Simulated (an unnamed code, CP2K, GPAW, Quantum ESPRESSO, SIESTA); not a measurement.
**Code comparison for LaB₆ (P1, 7 atoms in the cell)**

Self-consistent single point.

```
LaB6
1.0
    4.15261     0.00000     0.00000
    0.00000     4.15261     0.00000
    0.00000     0.00000     4.15261
La B
1 6
Direct
  0.99806   0.99790   0.00376
  0.79995   0.50165   0.50041
  0.19945   0.50018   0.49502
  0.49983   0.79580   0.50063
  0.50505   0.19858   0.50001
  0.49532   0.50294   0.80185
  0.50234   0.50294   0.19831
```

All programs got the same cell, k-point mesh and kind of occupations (in the unnamed code's words: kpoints.mp_grid.grid = 6 6 6; scf.occupations.method = fermi_dirac; scf.occupations.width = 0.0037 Ry); potentials, basis and cutoffs are each program's usual ones.

```
code                                                                                                                                model  pressure (GPa)  largest force (eV/Å)  k-points       cutoff
----------------  -----------------------------------------------------------------------------------------------------------------------  --------------  --------------------  --------  -----------
GPAW                                                                                         PBE, GPAW PAW datasets PBE (gpaw-data 1.0.1)               –                 0.697       112       900 eV
unnamed                                                                                                            PBE, default PAW files            0.12                 0.700       112      default
CP2K                                                              PBE, GPW, DZVP-MOLOPT-SR-GTH basis, GTH-PBE potentials (GTH_POTENTIALS)            1.04                 0.623       216  grid 500 Ry
SIESTA            GGA PBE, numerical atomic orbitals DZP, PseudoDojo PBE standard norm-conserving potentials (rewritten from UPF to PSML)            5.44                 0.791       132  grid 350 Ry
Quantum ESPRESSO                                                                           PBE, GBRV 1.5 ultrasoft (PBE) pseudopotentials            0.12                 0.693       112        40 Ry
```

Size of the force on each atom (eV/Å): Sizes of forces hide their directions.

```
code                La1     B2     B3     B4     B5     B6     B7
----------------  -----  -----  -----  -----  -----  -----  -----
GPAW              0.141  0.200  0.297  0.697  0.290  0.500  0.368
unnamed           0.141  0.202  0.295  0.700  0.288  0.496  0.365
CP2K              0.140  0.188  0.321  0.623  0.304  0.554  0.414
SIESTA            0.135  0.220  0.302  0.791  0.298  0.523  0.375
Quantum ESPRESSO  0.142  0.202  0.298  0.693  0.291  0.496  0.365
```

A dash marks a value that a program does not give, or that is left out as unsure.

The spread over the programs that give each value: pressure within 5.32 GPa; largest force within 0.168 eV/Å.

The starting cell comes from a database of computed structures (which also holds hypothetical and non-ambient phases and stackings), without a prior relaxation at this level. Its atoms were displaced at random from the sites of space group no. 221.

Q: Why do the programs differ, and what cannot be compared?

A: Differences of this kind can come from the potentials, where these differ, and from what each basis and cutoff leave unconverged. The zero of total energies and Fermi levels follows the potentials and each program's conventions, so they are not compared here. CP2K and SIESTA use small atom-centred bases, whose incompleteness enters pressures, forces and empty levels differently from a plane-wave cutoff. The unnamed code's pressure is given at a fixed set of plane waves, as the other plane-wave codes print theirs; with its correction for the finite basis it is 0.37 GPa (the shift of 0.25 GPa shows how far the cutoff is from converged). The unnamed code's smearing width was typed in Ry to four decimals, so it matches the others to a few per cent. The pressure of GPAW is left out: its cutoff lies under the one at which its stress was checked. The programs reduce the same mesh by symmetry to different extents, which changes the work and not the result. In the pressure, SIESTA (by 5.33) lies more than 1 GPa from the median of the plane-wave programs. In the force vectors, SIESTA (by 0.094) lies more than 0.08 eV/Å from the median of the plane-wave programs.

Left out of this page: ABINIT and FLEUR (stopped by limits of time or memory).

The unnamed code is a program for electronic structure.

Keys are those of the unnamed code.
